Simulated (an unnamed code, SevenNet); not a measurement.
For ReB2 (P6₃/mmc, No. 194), the machine-learned potential SevenNet-0 (trained on PBE and PBE+U data) gives:

```
Item                             Result
------------------------------  -------
equilibrium lattice constant a  2.917 Å
c axis length                   7.504 Å
```

**Question.** What does r²SCAN (unnamed code, plane waves, PAW) give for the same quantities?

**Answer.** 
- lattice constant a: 2.902 Å (falls by 0.5 %)
- lattice parameter c: 7.463 Å (shrinks by 0.5 %)

Changes are worked out from the printed values.

Unless a cell is named, each level is at its own relaxed cell (SevenNet-0 9.22, r²SCAN 9.07 Å³/atom).

Levels without +SOC leave out spin–orbit coupling, which shifts energies and cells of such heavy elements.

The unnamed code's density-functional and Hartree–Fock values are scalar-relativistic unless marked +SOC, with PAW data made under PBE.
